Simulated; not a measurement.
Band offset of GaAs/AlAs (10-10) on GaAs by the potential line-up, from a (10-10) superlattice of 5 layers of GaAs and 5 of AlAs (both in the wurtzite type), in-plane lattice that of GaAs; the cell holds Ga10As20Al10 (GaAs and AlAs held in this type, which need not be the stable form). Offsets are the edge of AlAs less that of GaAs.

Levels used, each named beside its values: PBE (plane waves to 420 eV, PAW); HSE06 (plane waves to 420 eV, PAW). Geometries and values that name no level are of the first. Scalar-relativistic, without spin–orbit coupling; PBE gaps are too small against experiment. Its k-point mesh 8×5×1, Fermi–Dirac width 0.01 eV. HSE06 ran on meshes of its own (5×3×3); its edges and gaps are taken over the mesh and over extra points off it, mostly where PBE has its edges.

```
quantity (eV)                                         GaAs   AlAs
---------------------------------------------------  -----  -----
valence edge over the bulk's mean potential (HSE06)  1.297  0.716
conduction edge over the same (HSE06)                2.305  3.033
```

In the superlattice the mean electrostatic potential energy in AlAs lies +0.121 eV against that in GaAs (PBE).

**Question.** Work out the offsets and the type of alignment.

**Answer.** Valence: 0.716 − (1.297) + (+0.121) = -0.460 eV. Conduction: 3.033 − (2.305) + (+0.121) = +0.849 eV. The junction is type I (straddling).
